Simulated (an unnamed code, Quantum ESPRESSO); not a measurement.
# LaC2 (I4/mmm, 3 atoms in the cell) computed with different codes at matched settings

Self-consistent single point.

```
LaC2
1.0
   -1.97717     1.97717     3.28824
    1.97717    -1.97717     3.28824
    1.97717     1.97717    -3.28824
La C
1 2
Direct
  0.00000   0.00000   0.00000
  0.40186   0.40186   0.00000
  0.59814   0.59814   0.00000
```

Shared settings, as the unnamed code writes them: kpoints.mp_grid.grid = 14 14 14; scf.occupations.method = fermi_dirac; scf.occupations.width = 0.0073 Ry. Potentials and cutoffs stand in the table.

```
code                                                            model  pressure (GPa)  largest force (eV/Å)   cutoff
----------------  ---------------------------------------------------  --------------  --------------------  -------
unnamed                           LDA (PW92), PAW files made with PBE           -5.95                 0.250  default
Quantum ESPRESSO  LDA (PZ), GBRV 1.5 ultrasoft (LDA) pseudopotentials           -5.69                 0.122    40 Ry
```

The spread over the programs that give each value: pressure within 0.26 GPa; largest force within 0.128 eV/Å.

The unnamed code's pressure is given at a fixed set of plane waves, as the other plane-wave codes print theirs; with its correction for the finite basis it is -5.79 GPa. The same LDA comes in different parametrisations, which differ slightly.

The starting cell comes from a database of computed structures (which also holds hypothetical and non-ambient phases and stackings), without a prior relaxation at this level. Its lattice was rescaled by a random factor within 2.5 % of one.

Keys are those of the unnamed code.
